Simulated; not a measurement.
# Worked energetics: Mo(110)

Mo(110), 3 layers, surface cell 9.4 x 8.1 Å, 4x4x1 k points. Method: PBE-D3(BJ) (plane waves to 420 eV, PAW). The slab states were run without spin polarisation. No Hubbard U. Energies are electronic; tops by NEB or saddle search, between relaxed ends that need not be the lowest states, on an unconverged cell and mesh. A partial Hessian shows a single imaginary mode at the top, within the atoms moved.

Consider this step: the adsorbed fragment of B2H6 loses a further H, H(a5), while H(a4), already on Mo, shifts to another site, so that the energies cover both moves (ending with Mo(9)-H(a5), Mo(15)-H(a5), Mo(18)-H(a4), Mo(24)-H(a5)), starting from the product of an earlier step (B2H6 dissociates at its B-H bond, H on Mo and B on Mo (to a Mo site 2.7 Å from the first)).

Total energies of the cell in eV (only differences have meaning):

| state | energy (eV) |
|---|---|
| start | -134215.426 |
| top of the barrier | -134215.087 |
| end | -134215.605 |

Work out the barrier, the reaction energy, the back barrier, the rate at 573 K and the temperature at which it reaches one per second, for an assumed prefactor of 1e13 per second.

Barrier = -134215.087 - (-134215.426) = 0.34 eV. Reaction energy = -134215.605 - (-134215.426) = -0.18 eV. Back barrier = -134215.087 - (-134215.605) = 0.52 eV.
With an assumed prefactor of 1e13 per second, the rate at 573 K (kT = 0.0494 eV) is 1e13 x exp(-0.34 / 0.0494) = about 10^10.0 per second, and it reaches one per second at T = 0.34 / (8.617e-5 x ln 1e13) = about 130 K. Two hydrogen atoms move in this step, so zero-point energy and tunnelling, left out here, usually make it faster, above all at low temperature.
